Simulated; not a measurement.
## Be, response to strain

The parent structure is Be in the hcp (Mg type) structure (space group P6_3/mmc, No. 194; a = 2.263 Å, c = 3.566 Å; relaxed with 0.1 eV smearing). Axes: x lies along a and z along c of the hexagonal cell.

Strains are applied to the cell and any free atomic positions relax; under biaxial strain the out-of-plane vector relaxes too.

Calculations: DFT with PBE, PAW potentials and a 420 eV plane-wave cutoff, no SOC.

Notes on the quantities. pressure: mean of the normal stresses, compression positive.

```json
[
 {"case": "base", "pressure": "0.0 GPa", "volume per atom": "7.91 Å³", "space group": "P6_3/mmc (No. 194)"},
 {"case": "biaxial strain −1.74 %, plane normal [001], relaxed out of plane", "pressure": "4.3 GPa", "volume per atom": "7.64 Å³", "space group": "P6_3/mmc (No. 194)"},
 {"case": "biaxial strain +0.75 %, plane normal [001], relaxed out of plane", "pressure": "-1.7 GPa", "volume per atom": "8.02 Å³", "space group": "P6_3/mmc (No. 194)"},
 {"case": "isotropic strain −0.57 %", "pressure": "2.2 GPa", "volume per atom": "7.77 Å³", "space group": "P6_3/mmc (No. 194)"},
 {"case": "isotropic strain +3.04 %", "pressure": "-9.5 GPa", "volume per atom": "8.65 Å³", "space group": "P6_3/mmc (No. 194)"},
 {"case": "tensor shear ε_yz = +0.93 %", "pressure": "0.0 GPa", "volume per atom": "7.91 Å³", "space group": "C2/m (No. 12)"}
]
```

No phonon test of stability was made.
